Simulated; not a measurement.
Consider interstitial Li in zinc-blende ZnTe, charge state +1. The step: one Li atom jumps by itself; the atom moves 2.64 Å along (0.25, 0.25, 0.25) of the unit cell; the moving atom starts with neighbours 3 Te at 3.07, 2 Te at 3.08, Te at 3.09; 3 Zn at 2.80, Zn at 2.82 Å and ends with 3 Te at 2.72, Te at 2.75; 3 Zn at 3.13, 3 Zn at 3.15 Å. A PBE band (plane-wave PAW, one k-point at (0.250, 0.250, 0.250), 64 host sites, 22 SCF runs with any check of the saddle's order, static, no finite-size correction) gives a forward barrier of 0.28 eV. The saddle point's order was not checked, and it lies on a symmetry element of the cell, where a band can be held. The charge state is imposed; whether it is stable for some Fermi level was not computed. Sites that were not tried may lie lower.

Single points at the band's start and saddle point can refine it. Rough cost of one point, in units of the band's mean SCF on the same machine:

| Level | Cost of one point |
|---|---|
| PBE, a 2×2×2 k-point mesh shifted by half a step | about 4 |
| r2SCAN at 500 eV, one k-point at (0.250, 0.250, 0.250) | about 2 |

Question: Which of these move the barrier by more than 0.1 eV, and how far does each move it?

Answer: Not one does. PBE, a 2×2×2 k-point mesh shifted by half a step: +0.02 eV; r2SCAN at 500 eV, one k-point at (0.250, 0.250, 0.250): 0.00 eV. Each functional is compared with PBE at the same k-points.

The program is a quantum-chemistry and plane-wave code.
